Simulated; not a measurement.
Functionals compared on NH3 on the 1x1 (111) surface of fcc Ag, one in a 2x2 cell, started at the site 'bridge Ag-Ag (span 2.9 Å)', in the program (plane waves, PAW). The structure was relaxed with PBE; the other rows are single points on it, each with its references at the same level. Cutoff 420 eV (500 eV for r2SCAN).

Slab: 20 atoms, 7.1 Å thick at the start under the adsorbate (thin: gaps and levels are the slab's own); k 6x6x1, smearing 0.1 eV, dipole-corrected; 8 atoms held, the rest relaxed; no symmetry held; no spin, no spin-orbit, no U, no dispersion correction. At the end it is bonded to Ag. In PBE it is, or lies within 0.03 eV of, the lowest of the starts that converged. These notes are the PBE run's. Adsorption energies are against NH3(g). A negative adsorption energy means that the adsorbate is more stable on the surface than in its reference.

```
functional  adsorption energy (eV)  work function of the top face (eV)  change of the work function (eV)          rough cost of the single point
----------  ----------------------  ----------------------------------  --------------------------------  --------------------------------------
PBE                          -0.19                                2.51                             -1.93                                       –
RPBE                          0.01                                2.41                             -1.83             very roughly 6 core-minutes
r2SCAN                           …                                   …                                 …  about 13 core-minutes (a rough figure)
```

Q: What belongs in the gaps?

A: 
- r2SCAN, adsorption energy (eV): -0.31
- r2SCAN, work function of the top face (eV): 2.39
- r2SCAN, change of the work function (eV): -2.02

The program is an electronic-structure code.
